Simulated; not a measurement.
Take SrTe in the rock salt structure (space group Fm-3m, No. 225) as the base.

```
SrTe
1.0
    0.00000     3.35951     3.35951
    3.35951     0.00000     3.35951
    3.35951     3.35951     0.00000
Sr Te
1 1
Cartesian
  0.00000   0.00000   0.00000
  3.35951   3.35951   3.35951
```

Cartesian axes are those of the cell as printed.

Method: PBE, PAW, cutoff 420 eV, no SOC.

Now apply this change: the cell is scaled by 0.9850 in all directions; the atoms relax in the strained cell.

**Question.** Predict the stress tensor and what it implies for the stiffness.

**Answer.** Stress of the strained cell less that of the base (GPa, compression positive):
```
   1.61    0.00    0.00
   0.00    1.61    0.00
   0.00    0.00    1.61
```

Then B = −ΔP/(ΔV/V₀) with ΔV/V₀ = -0.0443 gives secant stiffness values (nonlinear terms included at this strain): B ≈ 36 GPa.

As a check, the harmonic strain energy −½ V₀ Δσ:ε is 8.6 meV/atom; the computed energy rise is 8.1 meV/atom.

Stability against distortions was not tested.
